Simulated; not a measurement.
Starting geometry of a relaxation of a model of amorphous Si₁₅Al₂₄O₆₆, as a machine-learned potential (CHGNet) left it. It is a model cell: composition and starting density were chosen by hand, and all elements were melted together.

```
Al8O22Si5
1.0
   10.87671     0.00000     0.00000
    0.00000    10.87671     0.00000
    0.00000     0.00000    10.87671
Si Al O
15 24 66
Direct
  0.85745   0.82311   0.91674
  0.53854   0.22660   0.45660
  0.41228   0.47352   0.18184
  0.99534   0.79661   0.27621
  0.77973   0.98368   0.70053
  0.54175   0.80797   0.29137
  0.84627   0.62049   0.42029
  0.82352   0.54681   0.94103
  0.29993   0.33929   0.41447
  0.32143   0.79649   0.86764
  0.13367   0.94873   0.44578
  0.51020   0.91665   0.74263
  0.01295   0.19585   0.07697
  0.44741   0.55265   0.75967
  0.81664   0.27176   0.91608
  0.76381   0.93284   0.18169
  0.94713   0.17583   0.56572
  0.19544   0.40154   0.01314
  0.58784   0.72593   0.52622
  0.10400   0.23317   0.76710
  0.94792   0.42840   0.71439
  0.38320   0.94223   0.08836
  0.20126   0.51611   0.80056
  0.64761   0.43031   0.62712
  0.20305   0.11739   0.23843
  0.24950   0.03044   0.69403
  0.92361   0.07987   0.33018
  0.77771   0.34590   0.39420
  0.56673   0.34382   0.89482
  0.34758   0.61631   0.36445
  0.65516   0.03785   0.96429
  0.67617   0.99063   0.46458
  0.12332   0.54989   0.52287
  0.62775   0.20765   0.18702
  0.06559   0.96504   0.87659
  0.20996   0.67701   0.09533
  0.38991   0.28708   0.71534
  0.71348   0.48032   0.19320
  0.41470   0.18550   0.02057
  0.59288   0.11129   0.52892
  0.25915   0.23850   0.31927
  0.01973   0.05584   0.46631
  0.55774   0.33073   0.71967
  0.75288   0.90753   0.57798
  0.73349   0.66361   0.50638
  0.93401   0.28065   0.82798
  0.73551   0.40836   0.91247
  0.33963   0.45245   0.71772
  0.22083   0.94637   0.56155
  0.68456   0.06985   0.12752
  0.29454   0.80109   0.01998
  0.25559   0.19856   0.69579
  0.19134   0.41032   0.47654
  0.55479   0.50688   0.17052
  0.03343   0.14039   0.21931
  0.97144   0.57148   0.47845
  0.42663   0.86366   0.21811
  0.32822   0.65893   0.79511
  0.38622   0.44714   0.33625
  0.64754   0.97682   0.78917
  0.41658   0.25724   0.87753
  0.20335   0.98295   0.31898
  0.30292   0.09074   0.10897
  0.09502   0.73021   0.18871
  0.52385   0.80959   0.64449
  0.78497   0.50211   0.34400
  0.54887   0.27387   0.06128
  0.81556   0.54110   0.08817
  0.52487   0.19871   0.31177
  0.06226   0.09219   0.98256
  0.41324   0.02286   0.71619
  0.09217   0.53451   0.68394
  0.63436   0.34689   0.47972
  0.86843   0.23051   0.05226
  0.00296   0.83109   0.95291
  0.88266   0.22842   0.42174
  0.21818   0.89288   0.81683
  0.76899   0.02467   0.33738
  0.66292   0.80702   0.20733
  0.48994   0.03219   0.99930
  0.24013   0.64761   0.46991
  0.49858   0.67952   0.37467
  0.32631   0.60523   0.19381
  0.19206   0.56310   0.97597
  0.40600   0.28247   0.51497
  0.87587   0.71177   0.30507
  0.93991   0.51395   0.85925
  0.83233   0.11531   0.66123
  0.16912   0.36079   0.85811
  0.72886   0.32116   0.23771
  0.80550   0.43111   0.63483
  0.05131   0.82767   0.41315
  0.08788   0.32201   0.09311
  0.76805   0.91108   0.00308
  0.87584   0.90703   0.78846
  0.33745   0.37890   0.09360
  0.51334   0.50866   0.88463
  0.46372   0.83984   0.86745
  0.54385   0.56996   0.64035
  0.08489   0.06660   0.74864
  0.02856   0.29667   0.63317
  0.69588   0.18533   0.89164
  0.93041   0.92476   0.22067
  0.57411   0.87556   0.42153
  0.78628   0.69047   0.90037
```

Calculation: PBE, scalar-relativistic without spin-orbit coupling (plane waves to 420 eV, PAW). Sampling: the zone centre alone; Fermi-Dirac width 0.02 eV; no spin polarisation. The cell may change its volume, not its shape.

Cut-offs for bonds: Si-Si 2.60 Å, Si-Al 2.55 Å, Si-O 1.98 Å, Al-Al 2.66 Å, Al-O 2.28 Å, O-O 1.58 Å. Two cations that share two anions don't count as bonded, nor two that share one unless they lie closer than Si-Si 2.38 Å, Si-Al 2.48 Å, Al-Al 2.59 Å.

### Question
What does the relaxation do?

### Answer
The energy falls by 6 meV/atom in 17 steps, and the largest force component goes from 0.43 to 0.024 eV/Å. Self-consistency was reached. The volume changes by +2.9 %, to 1324.0 Å³ (the energy change holds a step of up to some meV/atom where a fresh plane-wave basis is taken at the new cell). Stress components of up to 1.1 GPa stay. Mean coordination at one set of cut-offs (metal atoms count anions alone where O, N, F or Cl are present): Si 4.00 to 4.00, Al 4.46 to 4.42, O 2.53 to 2.52.

### Question
How do the atoms move (Å, apart from the cell's own change and a common shift)?

### Answer

```tsv
atom	dx	dy	dz
O95	-0.50	-0.61	-0.33
O93	0.52	-0.59	0.02
Al19	0.35	0.60	-0.15
O103	-0.03	-0.27	-0.41
Al28	-0.01	0.17	0.44
Al27	-0.08	0.38	0.16
O104	-0.04	0.32	-0.23
O75	-0.15	-0.02	-0.35
O44	-0.29	0.07	-0.23
Al32	-0.03	0.29	-0.22
O88	0.09	-0.33	0.09
O62	0.02	0.35	-0.03
O76	-0.16	0.03	0.30
O92	0.08	0.18	-0.28
O99	0.01	-0.12	0.31
Al25	0.00	0.29	-0.14
O70	-0.15	-0.25	0.11
O105	-0.11	-0.12	0.25
O74	0.19	0.22	-0.06
Si5	-0.17	-0.21	-0.10
Al18	0.20	-0.18	0.07
O91	-0.08	-0.14	-0.22
O90	0.12	-0.08	0.23
O102	0.20	-0.19	0.01
O68	0.05	-0.26	0.03
O97	-0.14	-0.03	0.22
Si1	-0.16	-0.13	-0.16
O73	-0.19	0.17	0.03
O45	0.10	0.20	-0.11
O41	-0.01	0.24	-0.07
O87	-0.21	-0.01	-0.13
Al38	0.13	-0.12	0.17
O54	0.13	-0.11	0.17
Si11	-0.02	0.18	-0.14
O86	0.19	-0.11	-0.05
O40	0.07	0.21	-0.04
O82	0.06	0.22	-0.01
O61	-0.11	0.04	0.18
O96	0.13	0.09	0.15
Si4	0.06	-0.02	-0.20
O55	-0.20	0.03	0.04
O48	-0.04	-0.06	0.20
Al30	0.10	0.15	0.10
Al17	-0.02	-0.11	0.17
O60	-0.13	0.03	-0.14
O43	-0.06	-0.08	0.17
Al29	-0.10	0.07	0.16
O56	0.03	0.10	0.17
O84	0.05	-0.16	0.10
Si3	0.11	0.06	0.15
Al39	0.14	-0.12	0.05
O59	0.02	0.14	0.13
Si14	-0.04	-0.06	0.17
Al37	-0.03	-0.03	0.18
Al24	-0.14	-0.05	0.12
O78	0.14	0.05	-0.10
O98	-0.06	-0.02	-0.17
O94	-0.05	-0.03	-0.17
O83	0.15	0.08	0.06
O49	-0.13	0.08	-0.07
O66	0.10	0.01	0.14
Al36	0.15	-0.08	0.00
O89	-0.10	-0.07	0.11
O65	-0.04	0.02	-0.16
O64	0.11	-0.04	-0.11
Si12	-0.08	-0.01	-0.14
Al23	-0.07	-0.08	0.12
Si13	0.00	-0.15	0.01
Al34	0.14	0.00	0.05
Si8	-0.08	-0.12	0.05
Si2	-0.06	0.12	-0.06
Si6	-0.02	0.11	-0.10
O67	0.12	-0.09	0.00
O71	-0.08	-0.01	-0.12
Al16	0.07	-0.02	-0.11
O46	-0.07	0.01	-0.11
O47	-0.08	-0.10	0.00
Si7	0.10	0.07	0.01
Al33	0.06	0.06	0.09
Si9	-0.02	0.11	0.03
O58	-0.06	-0.05	0.08
O72	0.00	-0.09	0.07
O42	-0.04	0.10	0.00
O53	-0.01	0.05	0.09
O80	0.05	-0.08	-0.04
Al21	-0.06	-0.04	-0.07
O50	0.09	0.00	-0.05
O57	-0.06	-0.01	-0.08
O79	0.00	0.07	-0.05
O85	-0.07	-0.02	-0.05
O63	0.08	-0.01	-0.03
Al35	0.06	-0.06	0.01
Al26	-0.05	0.01	-0.06
O81	0.03	0.05	0.05
O100	0.01	0.02	0.07
O51	0.02	-0.02	-0.06
Al31	0.03	-0.05	-0.03
Al22	-0.02	-0.01	-0.06
Si10	-0.02	-0.03	-0.04
O52	0.00	0.00	0.05
O69	0.04	0.01	-0.03
Si15	0.01	-0.03	-0.03
O101	0.00	-0.04	-0.02
Al20	0.01	0.02	-0.02
O77	0.00	0.01	0.00
```
